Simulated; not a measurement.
Start of a relaxation of zinc-blende GaSb (0 0 1) on cubic CsPbBr3 (0 0 1) (film strained to the substrate, started from cuts of the bulks and a machine-learned relaxation; slabs Cs3Br7Pb2 and Ga8Sb8, which can lie off the formulas), prepared with a machine-learned potential:

```yaml
crystal:
  lattice:
    - [6.00000, 0.00000, 0.01933]
    - [0.00000, 6.00000, 0.01021]
    - [-1.40946, 2.54819, 28.92071]
  atoms:
    - { symbol: Cs, position: [0.03712, 0.95409, 0.06420] }
    - { symbol: Br, position: [0.47268, 0.52207, 0.03716] }
    - { symbol: Cs, position: [0.06926, 0.89959, 0.26278] }
    - { symbol: Pb, position: [0.53933, 0.43562, 0.14840] }
    - { symbol: Br, position: [0.03753, 0.41585, 0.13969] }
    - { symbol: Br, position: [0.55837, 0.93890, 0.13950] }
    - { symbol: Br, position: [0.55948, 0.39022, 0.25337] }
    - { symbol: Cs, position: [0.06950, 0.77223, 0.44756] }
    - { symbol: Pb, position: [0.57892, 0.33885, 0.36089] }
    - { symbol: Br, position: [0.07849, 0.31823, 0.35809] }
    - { symbol: Br, position: [0.55733, 0.84013, 0.35806] }
    - { symbol: Br, position: [0.65291, 0.34368, 0.46418] }
    - { symbol: Ga, position: [0.51543, 0.02632, 0.73367] }
    - { symbol: Ga, position: [0.02127, 0.53075, 0.73656] }
    - { symbol: Ga, position: [0.00372, 0.06959, 0.62212] }
    - { symbol: Ga, position: [0.48414, 0.58873, 0.62214] }
    - { symbol: Ga, position: [0.47342, 0.84310, 0.95339] }
    - { symbol: Ga, position: [0.16254, 0.53417, 0.95294] }
    - { symbol: Ga, position: [0.04158, 0.98513, 0.84669] }
    - { symbol: Ga, position: [0.54886, 0.47638, 0.84663] }
    - { symbol: Sb, position: [0.25016, 0.30937, 0.67929] }
    - { symbol: Sb, position: [0.76265, 0.79685, 0.67920] }
    - { symbol: Sb, position: [0.66492, 0.28269, 0.57231] }
    - { symbol: Sb, position: [0.32810, 0.94818, 0.56851] }
    - { symbol: Sb, position: [0.30622, 0.20844, 0.90477] }
    - { symbol: Sb, position: [0.80628, 0.70794, 0.90442] }
    - { symbol: Sb, position: [0.77938, 0.25189, 0.79016] }
    - { symbol: Sb, position: [0.28354, 0.75476, 0.79235] }
```

Computed with PBE (plane waves to 420 eV, PAW). No spin–orbit coupling; the runs are not spin-polarised. Its k-point mesh 4×4×1, Fermi–Dirac width 0.05 eV.

Held fixed: cell quantities a, b, gamma; free forces relaxed under 0.04 eV/Å.

Task: What does it relax into, and how much energy is released?

Result: The energy falls by 1.186 eV, and the end has space group P1.

```yaml
crystal:
  lattice:
    - [6.00003, 0.00115, -0.00801]
    - [-0.00046, 5.97948, 0.49593]
    - [-1.54422, 4.87897, 30.00428]
  atoms:
    - { symbol: Cs, position: [0.06802, 0.06640, 0.06336] }
    - { symbol: Br, position: [0.58242, 0.72063, 0.02852] }
    - { symbol: Cs, position: [0.10507, 0.91954, 0.26942] }
    - { symbol: Pb, position: [0.58800, 0.49501, 0.14843] }
    - { symbol: Br, position: [0.08729, 0.48215, 0.13670] }
    - { symbol: Br, position: [0.58709, 0.00718, 0.13763] }
    - { symbol: Br, position: [0.61253, 0.38707, 0.24311] }
    - { symbol: Cs, position: [0.17176, 0.72133, 0.47346] }
    - { symbol: Pb, position: [0.63683, 0.28181, 0.36137] }
    - { symbol: Br, position: [0.13122, 0.31147, 0.34706] }
    - { symbol: Br, position: [0.62413, 0.80292, 0.34625] }
    - { symbol: Br, position: [0.66853, 0.14373, 0.45581] }
    - { symbol: Ga, position: [0.46826, 0.03882, 0.73317] }
    - { symbol: Ga, position: [0.98557, 0.54138, 0.74295] }
    - { symbol: Ga, position: [0.94708, 0.17188, 0.62893] }
    - { symbol: Ga, position: [0.45051, 0.66872, 0.62855] }
    - { symbol: Ga, position: [0.45763, 0.70480, 0.94981] }
    - { symbol: Ga, position: [0.15973, 0.41804, 0.94225] }
    - { symbol: Ga, position: [0.98984, 0.91288, 0.84646] }
    - { symbol: Ga, position: [0.51285, 0.39042, 0.84653] }
    - { symbol: Sb, position: [0.19703, 0.36958, 0.68459] }
    - { symbol: Sb, position: [0.72610, 0.83917, 0.68458] }
    - { symbol: Sb, position: [0.60719, 0.40941, 0.57462] }
    - { symbol: Sb, position: [0.26046, 0.06511, 0.57541] }
    - { symbol: Sb, position: [0.25912, 0.09111, 0.90215] }
    - { symbol: Sb, position: [0.77338, 0.57713, 0.90228] }
    - { symbol: Sb, position: [0.73295, 0.21804, 0.78961] }
    - { symbol: Sb, position: [0.25252, 0.72801, 0.79600] }
```
